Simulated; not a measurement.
# Al: Zn on a Al site

The reference is an 8-atom supercell of Al in the fcc (Cu type) structure (space group Fm-3m, No. 225; a = 3.9920 Å) at its relaxed geometry.

Modification: a neutral Zn on a Al site, atoms relaxed at fixed cell, starting from a slightly rattled geometry.

Level of theory: r2SCAN, no spin-orbit coupling. k-mesh 7×7×7 (Γ-centred); smearing 0.05 eV (Fermi–Dirac).

| quantity | base | changed | shift |
|---|---|---|---|
| pressure | -0.3 GPa | -0.9 GPa | -0.6 GPa |
| largest displacement of a host atom from its site in the perfect cell | – | 0.00 Å | – |
| mean distance from the defect site to its nearest host atoms | 282 pm | 282 pm | 0 pm |

Cost of the whole job for the changed cell (relaxation, final SCF and bands): roughly 10 core-minutes.

The cell is small, so the values are those of an ordered compound at a high defect concentration; dilute-limit values will differ. Each nearest neighbour of the Zn lies midway between two Zn images, and symmetry fixes every site, so the zero displacement and the unchanged distance follow from the cell and don't show how Al relaxes around a lone Zn. The base's pressure of -0.3 GPa is left by the k-mesh, which is coarser than the one on which the Al cell was relaxed. The defect cell is not spin-polarised.
